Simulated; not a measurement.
Ge, point defects

Take an 8-atom supercell of Ge in the diamond structure (space group Fd-3m, No. 227; a = 5.762 Å) at its relaxed geometry as the base.

One neutral defect a cell, atoms relaxed at fixed cell.

Calculations: PBE (PAW; 420 eV plane waves; without spin-orbit coupling).

| variant | pressure | largest displacement of a host atom from its site in the perfect cell |
|---|---|---|
| perfect supercell | 0.0 GPa | – |
| Ge interstitial (started 2.35 Å from the nearest host atom), symmetric start | 9.9 GPa | 0.07 Å |
| Ge vacancy | -0.8 GPa | ? |
| Ni on a Ge site | -3.0 GPa | 0.12 Å |
| Li interstitial (started 2.49 Å from the nearest host atom) | 4.1 GPa | 0.06 Å |
| Sn on a Ge site | ? | ? |

Question: Some entries are withheld; estimate them.

Answer: 
- Ge vacancy, largest displacement of a host atom from its site in the perfect cell: 0.69 Å
- Sn on a Ge site, pressure: 3.9 GPa
- Sn on a Ge site, largest displacement of a host atom from its site in the perfect cell: 0.09 Å

Other magnetic orders, which the real material may have, were not ruled out. The cell is small, so the values are those of an ordered compound at a high defect concentration; dilute-limit values will differ. Defects with a symmetric start kept the site's symmetry and may sit on a saddle; the others started slightly shaken. Starting moments died away, wholly or in part, for Ni on a Ge site; another magnetic solution may exist. Spin-polarised in the final run: Ni on a Ge site; the other runs are not.
